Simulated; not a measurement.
RbVF3, magnetic orders

Base system: RbVF3 in the cubic perovskite structure (space group Pm-3m, No. 221; a = 4.187 Å; ferromagnetic).

Each order is relaxed in cell and atoms; arrows give the starting signs on the magnetic atoms.

Level of theory: Kohn–Sham DFT with the PBEsol+U (U_eff on d states: V 3.25 eV) functional, run with PAW and 420 eV plane waves, spin-orbit coupling left out.

Notes on the quantities. gap character: in this cell's own zone, which can be folded; energy relative to the base: σ→0; the non-magnetic row to 0.01 eV only, as its k-mesh is denser.

```tsv
change	gap character	band gap	shortest interatomic distance	energy relative to the base
base	–	2.55 eV	209.4 pm	0 meV/atom
↑↓ start, q = (1/2, 1/2, 1/2), 10 atoms	indirect, X → Γ	3.29 eV	209.1 pm	?
↑↓ start, q = (0, 1/2, 1/2), 10 atoms	indirect, R → Γ	3.02 eV	209.0 pm	?
↑↓ start, q = (0, 0, 1/2), 10 atoms	indirect, M → Γ	?	209.0 pm	-2 meV/atom
non-magnetic	–	zero	?	+0.72 eV/atom
```

Q: What belongs in the blanks?

A: 
- ↑↓ start, q = (1/2, 1/2, 1/2), 10 atoms, energy relative to the base: -6 meV/atom
- ↑↓ start, q = (0, 1/2, 1/2), 10 atoms, energy relative to the base: -4 meV/atom
- ↑↓ start, q = (0, 0, 1/2), 10 atoms, band gap: 2.76 eV
- non-magnetic, shortest interatomic distance: 205.1 pm

Other magnetic orders, which the real material may have, were not ruled out. Whether these cells are dynamically stable was not tested. A gap here joins edges of opposite spin (a spin-flip gap). Spin-polarised in the final run: ↑↓ start, q = (1/2, 1/2, 1/2), 10 atoms, base, ↑↓ start, q = (0, 1/2, 1/2), 10 atoms and ↑↓ start, q = (0, 0, 1/2), 10 atoms; the other runs are not. Many cubic perovskites are stable only at high temperature; tilts and polar distortions were not tested. The U values are a database's picks, fitted on other projectors than the ortho-atomic ones used here. Labels are those of the standard path for the cell's own space group.
